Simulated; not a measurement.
# Al, point defects

Consider an 8-atom supercell of Al in the fcc (Cu type) structure (space group Fm-3m, No. 225) at its relaxed geometry.

```
CELL_PARAMETERS angstrom
      0.00000     3.99072     3.99072
      3.99072     0.00000     3.99072
      3.99072     3.99072     0.00000
ATOMIC_POSITIONS crystal
  Al 0.00000 0.00000 0.00000
  Al 0.00000 0.00000 0.50000
  Al 0.00000 0.50000 0.00000
  Al 0.00000 0.50000 0.50000
  Al 0.50000 0.00000 0.00000
  Al 0.50000 0.00000 0.50000
  Al 0.50000 0.50000 0.00000
  Al 0.50000 0.50000 0.50000
```

One neutral defect a cell, atoms relaxed at fixed cell. Around a vacancy or a substituted site, every host atom of this small cell lies on an inversion centre, so its displacement of 0.00 Å is set by symmetry and doesn't show that the neighbours would stay put in a larger cell. The perfect supercell's small pressure comes from a k-mesh (7×7×7) coarser than the one on which the lattice was relaxed.

The values are results of DFT with r2SCAN, PAW potentials and a 500 eV plane-wave cutoff, spin-orbit coupling left out, earlier PAW set, not measurements.

```csv
case,pressure,largest displacement of a host atom from its site in the perfect cell
perfect supercell,-0.3 GPa,–
"Y on a Al site, symmetric start",12.0 GPa,0.00 Å
Zn on a Al site,?,0.00 Å
Al vacancy,-1.9 GPa,0.00 Å
In on a Al site,7.2 GPa,0.00 Å
Li interstitial (started 2.00 Å from the nearest host atom),14.5 GPa,0.15 Å
```

Task: Some entries are withheld; estimate them.

Result: 
- Zn on a Al site, pressure: -0.9 GPa

The cell is small, so the values are those of an ordered compound at a high defect concentration; dilute-limit values will differ. Defects with a symmetric start kept the site's symmetry and may sit on a saddle; the others started slightly shaken. The final runs are not spin-polarised.
